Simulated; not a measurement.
Starting structure for the (100) surface of germanium, 1 pair of surface atoms bonded, P on one of 2 surface atoms, no caps (bottom of the slab: built like the top, H on every dangling bond, free).

```xyz
22
Lattice="8.1459 0.0000 0.0000 0.0000 4.0729 0.0000 0.0000 0.0000 31.0000" Properties=species:S:1:pos:R:3 pbc="T T T"
Ge     2.8249     0.0000     9.6245
Ge     5.3209     0.0000     9.6245
Ge     2.0365     2.0365    11.0645
Ge     6.1094     2.0365    11.0645
Ge     4.0729     2.0365    12.5045
Ge     0.0000     2.0365    12.5045
Ge     4.0729     0.0000    13.9445
Ge     0.0000     0.0000    13.9445
Ge     6.1094     0.0000    15.3845
Ge     2.0365     0.0000    15.3845
Ge     6.1094     2.0365    16.8245
Ge     2.0365     2.0365    16.8245
Ge     0.0000     2.0365    18.2645
Ge     4.0729     2.0365    18.2645
Ge     0.0000     0.0000    19.7045
Ge     4.0729     0.0000    19.7045
Ge     2.0365     0.0000    21.1445
Ge     6.1094     0.0000    21.1445
P      2.8249     2.0365    22.8845
Ge     5.3209     2.0365    22.2845
H      2.3913     0.0000     8.1155
H      5.7546     0.0000     8.1155
```

Computed with PBE (plane waves to 420 eV, PAW).

Slab: 22 atoms, 14.8 Å thick at the start with caps and adatoms; k 4x7x1, smearing 0.025 eV, dipole-corrected; 4 atoms held, the rest relaxed; symmetry of the start imposed; spin-polarised, no spin-orbit, no U. Held atoms (counted from 1): 9, 10, 11, 12.

Problem. Which atoms move most when this structure relaxes, how far, and what energy is gained?

Solution. the energy falls by 1.21 eV. In PBE it is, or lies within 0.01 eV a 1x1 cell of, the lowest of the 2 structures of its composition computed so far; subsurface sites and larger cells were not tried. Moves over a fifth of the largest (Å, atoms counted from 1):

```json
[
 {"atom": "P19", "Δx": "-0.13", "Δy": "0.00", "Δz": "-0.43"},
 {"atom": "H21", "Δx": "-0.12", "Δy": "0.00", "Δz": "0.22"},
 {"atom": "H22", "Δx": "0.11", "Δy": "0.00", "Δz": "0.22"},
 {"atom": "Ge20", "Δx": "-0.22", "Δy": "0.00", "Δz": "0.04"},
 {"atom": "Ge1", "Δx": "-0.02", "Δy": "0.00", "Δz": "0.17"},
 {"atom": "Ge2", "Δx": "0.01", "Δy": "0.00", "Δz": "0.17"},
 {"atom": "Ge15", "Δx": "0.00", "Δy": "0.00", "Δz": "0.16"},
 {"atom": "Ge17", "Δx": "0.16", "Δy": "0.00", "Δz": "0.01"},
 {"atom": "Ge16", "Δx": "-0.01", "Δy": "0.00", "Δz": "-0.15"},
 {"atom": "Ge18", "Δx": "-0.14", "Δy": "0.00", "Δz": "0.02"},
 {"atom": "Ge4", "Δx": "-0.12", "Δy": "0.00", "Δz": "-0.01"},
 {"atom": "Ge5", "Δx": "0.00", "Δy": "0.00", "Δz": "0.12"},
 {"atom": "Ge6", "Δx": "0.00", "Δy": "0.00", "Δz": "-0.12"},
 {"atom": "Ge3", "Δx": "0.11", "Δy": "0.00", "Δz": "-0.01"},
 {"atom": "Ge13", "Δx": "0.00", "Δy": "0.00", "Δz": "0.09"}
]
```

Path of the relaxation:

| step | E − E_final (eV) | largest force component (eV/Å) |
|---|---|---|
| 1 | 1.207 | 2.165 |
| 2 | 0.304 | 0.896 |
| 3 | 0.051 | 0.484 |
| 4 | 0.004 | 0.152 |
| 5 | 0.000 | 0.016 |
| 6 | 0.000 | 0.016 |
